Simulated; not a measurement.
The reference is Rh in the fcc (Cu type) structure (space group Fm-3m, No. 225; a = 3.8000 Å).

The other end (x = 1) is Bi in the fcc (Cu type) structure (space group Fm-3m, No. 225; a hypothetical phase, not in the database extracts checked): 31.33 Å³/atom, gap zero; this end may not be an ambient phase.

Computed with an electronic-structure code, r2SCAN, PAW, cutoff 500 eV, no spin-orbit coupling.

One thing is altered: a fraction x = 0.5 of the Rh sites is given to Bi, ordered in a cell of 4 atoms (starting symmetry C2/m) and fully relaxed.

Tabulated Pauling electronegativity and covalent radius: Rh 2.28, 1.42 Å; Bi 2.02, 1.48 Å.

Starting cell:

```yaml
crystal:
  lattice:
    - [0.00000, -2.24156, -2.24156]
    - [-2.24156, -2.24156, 4.48312]
    - [-4.48312, 2.24156, -2.24156]
  atoms:
    - { symbol: Bi, position: [0.00000, 0.00000, 0.00000] }
    - { symbol: Rh, position: [0.50000, 0.00000, 0.50000] }
    - { symbol: Rh, position: [0.75000, 0.50000, 0.25000] }
    - { symbol: Bi, position: [0.25000, 0.50000, 0.75000] }
```

Q: How does this affect the deviation of the volume from the linear?

A: The deviation of the volume from the linear (Vegard-type) interpolation comes out as -10.7 %.

Q: What does the calculation give for the mixing energy after the change?

A: The mixing energy comes out as -0.21 eV/atom (to 0.01 eV only: unlike meshes or grids) (against an end that may be hypothetical).

Each cell is one ordered arrangement of few atoms, which overstates ordering effects compared with a random alloy. Whether these cells are dynamically stable was not tested. All final runs are without spin polarisation. Under x(Bi) = 0.5, 4 atoms, C2/m the cell changed shape so far that it is another structure.
